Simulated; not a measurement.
Input and output of a self-consistent single point for TiO2 (P1, 6 atoms in the cell) (unnamed code).

Method: HSE06, PAW files made with PBE (plane waves; the unnamed code).

```yaml
crystal:
  lattice:
    - [4.59984, 0.00000, 0.00000]
    - [0.00000, 4.59984, 0.00000]
    - [0.00000, 0.00000, 2.95921]
  atoms:
    - { symbol: Ti, position: [0.52041, 0.54194, 0.98945] }
    - { symbol: Ti, position: [0.00234, 0.00349, 0.51007] }
    - { symbol: O, position: [0.69805, 0.68333, 0.50101] }
    - { symbol: O, position: [0.29070, 0.28602, 0.46086] }
    - { symbol: O, position: [0.80925, 0.17489, 0.03371] }
    - { symbol: O, position: [0.17924, 0.81033, 0.00490] }
```

Reference input (self-consistent single point, DFT, HSE06, plane waves, PAW files made with PBE): basis.ecutwfc = 420 eV; kpoints.mp_grid.grid = 3 3 5; hamiltonian.xc = hse06; hamiltonian.pseudopotentials = {kind: paw} (an earlier, softer set of the program's PAW files); scf.occupations.method = fixed. This run's input differs from it in these lines:

Unnamed-code input:
```diff
@@ -13,3 +13,3 @@
 basis:
-  ecutwfc: 420.0 eV
+  ecutwfc: 335.0 eV
 kpoints:
```

Log, with long lists cut:

```
   [... inner SCF lines left out ...]
SCF 1 stopped early in 9 iterations: F = -7276.031107 eV  dr2 = 8.53e-6
Functional: x = pbe(κ = 0.804, μ = 0.2195149727645171) + 0.25 (exact − pbe) at short range (hse, ω = 0.20786987370883472 Å⁻¹), c = pbe(β = 0.06672455060314922); HSE06 as pw.x's `hse` composes it (authors' and Libxc's form: `xc: wpbeh`)
Exchange kernel: α = 0.2500, screened, ω = 0.2079 Å⁻¹, Wigner–Seitz truncation, v(0) = 1018.2483 eV·Å³, q-mesh 3×3×5, nearest image of the exchange supercell L = 13.80 Å, pair-density grid 24×24×15, without the augmentation charges, whose exchange [...]
   [... lines left out ...]
hybrid outer 2: dexx = +5.451e-6 eV, tail = 9.42e-8 eV, Δε = 5.63e-3 eV (about 1.35e-4 eV left of the loop's levels), ΔF = 2.43e-2 eV/Å (tail 2.74e-3)
Exchange kernel: α = 0.2500, screened, ω = 0.2079 Å⁻¹, Wigner–Seitz truncation, v(0) = 1018.2483 eV·Å³, q-mesh 3×3×5, nearest image of the exchange supercell L = 13.80 Å, pair-density grid 24×24×15, without the augmentation charges, whose exchange [...]
SCF 4 converged in 2 iterations: F = -7274.582850 eV  dr2 = 1.28e-9
hybrid outer 3: dexx = +8.267e-9 eV, tail = 3.05e-9 eV, Δε = 3.22e-4 eV (about 5.87e-5 eV left of the loop's levels), ΔF = 3.29e-4 eV/Å (tail 4.93e-4)
hybrid SCF converged: 3 outer / 17 inner (+9 warm-up), last move |dexx| = 8.27e-9 eV, tail = 3.05e-9 eV
Stability not checked (fock_operator)
Free energy (F): -7274.582850 eV
Frozen-core exchange: fock
Internal energy: -7274.582850 eV  (E = F + TS)
E sigma→0 (E₀):  -7274.582850 eV
Fermi energy:    8.543909 eV
--- Forces (eV/Å), atoms counted from 1 ---
  atom   1  Ti    -3.20440619    -3.43757541     0.90024462
  atom   2  Ti     1.31648486     2.36153127     0.10510290
  atom   3  O      0.10923156     0.21519354    -0.48593803
  atom   4  O      1.44044996     1.74222056     0.69070250
  atom   5  O     -1.81844625     1.40974647    -1.27436840
  atom   6  O      2.15665084    -2.29115572     0.06425657
--- Stress (GPa, compression-positive) ---
        1.175763       0.840432       1.710342
        0.840432      -0.690465      -1.532691
        1.710341      -1.532690      10.470973
  P = ⅓ Tr σ = 3.6521 GPa (36.521 kbar)
  The stress holds the Pulay correction. Without it, at fixed plane waves, as pw.x and ABINIT print it: P = -4.0211 GPa
```

The run converged, with 26 iterations in all over 4 SCF loops. Against the reference run the free energy goes up by 58.1 meV/atom, the pressure moves little (3.75 to 3.65 GPa), the largest force moves little (4.783 to 4.785 eV/Å) and the gap on the mesh moves little (3.037 to 3.034 eV).

The starting cell comes from a database of computed structures (which also holds hypothetical and non-ambient phases and stackings), without a prior relaxation at this level. Its atoms were displaced at random from the sites of space group no. 136. Forces in this geometry exceed 1 eV/Å. The unnamed code's pressure includes its estimate of the finite-basis (Pulay) stress. Without the estimate this run gives -4.02 GPa. The cutoff lies below the one recommended for these files.

Cost on one core of a shared machine: roughly 80 s.
